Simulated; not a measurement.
```yaml
crystal:
  lattice:
    - [13.50000, 0.00000, 0.00000]
    - [0.00000, 11.00000, 0.00000]
    - [0.00000, 0.00000, 3.07676]
  atoms:
    - { symbol: Tl, position: [0.38889, 0.50000, 0.00000] }
    - { symbol: Tl, position: [0.61111, 0.50000, 0.50000] }
```

Method: PBE (plane waves to 420 eV, PAW). Mesh 1×1×62. No spin polarisation. Isolated but for its images some 11 Å away. A hypothetical model. Only distortions within the start's symmetry and period were free. Pairing along the axis, which can open a gap, is among the distortions not tried. Values not marked SOC lack spin–orbit coupling. Buckling under compression is shut out by symmetry and the short period.

### Question
Give the properties of this body.

### Answer
| Item | Value |
|---|---|
| PBE gap | none (under 0.01 eV) |
| crossings of the Fermi level between Γ and the zone edge (49 points) | 4, each for both spins (ideal conductance 4 × 2e²/h) |
| work function (PBE) | 3.72 eV |
| axial stiffness dF/dε | 17 nN |
